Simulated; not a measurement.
Consider a (111) superlattice of 2 double layers of CdSe and 4 of CdTe (both in the zinc blende type), in-plane lattice that of CdSe; the cell holds Cd6Se2Te4 (CdSe held in this type, which need not be the stable form).

Computed with PBE (plane waves to 420 eV, PAW). Spin–orbit coupling is left out; with elements this heavy it can move edges by tenths of an eV. Its k-point mesh 6×6×1, Fermi–Dirac width 0.01 eV.

Question: Predict its period and gap.

Answer: 
* **period**: 23.23 Å
* **in-plane lattice vector**: 4.381 Å
* **strain of bulk CdTe held on this lattice, in plane and along the normal**: -6.40 %, then +5.11 %
* **PBE gap of the superlattice over the mesh and listed points off it**: under 0.05 eV
